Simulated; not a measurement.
Data:

```yaml
crystal:
  lattice:
    - [0.01362, 2.85025, 2.82879]
    - [2.85025, 0.01362, 2.82879]
    - [2.86387, 2.86387, 0.00000]
  atoms:
    - { symbol: Ge, position: [0.50068, 0.50068, 0.49932] }
    - { symbol: Ge, position: [0.74932, 0.74932, 0.75068] }
```

Level of theory: PBEsol, rigid bands (plane waves, PAW, scalar-relativistic). Condition of this run: uniaxial stress along [110] of -1 GPa (compression positive) (the target of the relaxation). How the cell was made: cell and atoms relaxed with PBEsol, then loaded as said.

Problem. Is this a good metal at this level?

Solution. No. No gap shows, but r2SCAN opens one on the same cell, so the missing gap may be the functional's error (that test had no spin-orbit coupling). N(E_F) = 0.0171 states/eV a cell at 300 K and the Drude plasma energy along x, y or z is at most 0.35 eV, far under that of a simple or noble metal.

Spin-orbit coupling is left out; it can open or close a small gap.
